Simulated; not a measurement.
**Band gap of insulating or semiconducting compounds of the antifluorite structure type: LDA against PBE**

unnamed code (plane waves, PAW); cells keep the symmetry of their structure type. The program is a plane-wave DFT code; potentials: the later of its two PAW sets. No spin-orbit coupling. PBE gaps are read at band edges searched over the zone in cells relaxed at that level, LDA gaps at band edges searched over the zone in cells relaxed at that level. The two cells differ, so the slope holds a volume effect too.

Here x stands for PBE gap and y for LDA gap.

```
solid  PBE gap (eV)  LDA gap (eV)
-----  ------------  ------------
Be2C           1.17             ?
K2S            2.32          2.31
Na2S           2.45          2.49
Li2Se          2.98          2.74
Li2S           3.39          3.12
Li2O           4.98          4.96
```

### Question
Fit y against x with a straight line, and predict the withheld value at x = 1.17.

### Answer
With u = x - 3.2, the rows have u = -0.8800, -0.7500, -0.2200, 0.1900, 1.7800. Means: u 0.024000, y 3.124. About the means, the sum of products is 4.5436 and the sum of squares of u is 4.5869; the slope is their ratio. Least squares gives y = 3.100 + 0.9906·u. Residuals (row less fit): 0.082, 0.133, -0.142, -0.168, 0.097; standard error 0.166 (degrees of freedom: 3). The slope is 0.991 with a standard error of 0.077. At the withheld row, u = -2.0300, so y = 3.100 + 0.9906 × (-2.0300) = 1.089 eV. The calculation gives 1.20 eV, 0.111 eV above the prediction (3.0 % of the range of y in the table). The row lies outside the fitted rows, so this is an extrapolation. From the scatter of the fitted rows alone, a prediction at this place has a standard error of 0.241 eV, so the miss is 0.5 times that.

Spin-orbit coupling is left out, which can shift this property for Li2Se. Left out of the series because the gap is closed or under 0.1 eV at PBE or LDA: Mg2Ge. The rows are a random draw from the solids of this series computed here; series whose standard error about the line passes 12 to 30 % of the range of y, or with no trend, aren't shown in this form.
